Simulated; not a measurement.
## Response to strain in Rb

Consider Rb in the bcc (W type) structure (space group Im-3m, No. 229; a = 5.571 Å; relaxed with 0.1 eV smearing). Axes: x, y, z lie along the cube axes.

Strains are applied to the cell and any free atomic positions relax.

Computed with PBEsol (PAW; 420 eV plane waves; no spin-orbit coupling).

Notes on the quantities. energy relative to the base: free energy F; pressure: mean of the normal stresses, compression positive.

```tsv
case	energy relative to the base	volume per atom	pressure
base	0 meV/atom	86.46 Å³	0.0 GPa
uniaxial strain ε_zz = −2.00 %	+0.4 meV/atom	84.73 Å³	0.1 GPa
uniaxial strain ε_zz = −1.50 %	+0.2 meV/atom	85.17 Å³	0.0 GPa
uniaxial strain ε_zz = −1.00 %	+0.1 meV/atom	85.60 Å³	0.0 GPa
uniaxial strain ε_zz = −0.50 %	0.0 meV/atom	86.03 Å³	0.0 GPa
uniaxial strain ε_zz = +0.50 %	0.0 meV/atom	86.90 Å³	0.0 GPa
uniaxial strain ε_zz = +1.00 %	+0.1 meV/atom	87.33 Å³	0.0 GPa
uniaxial strain ε_zz = +2.00 %	+0.3 meV/atom	88.19 Å³	-0.1 GPa
uniaxial strain ε_zz = +2.50 %	+0.5 meV/atom	88.63 Å³	-0.1 GPa
uniaxial strain ε_zz = +3.00 %	+0.7 meV/atom	89.06 Å³	-0.1 GPa
```

No phonon test of stability was made. The final runs are not spin-polarised.
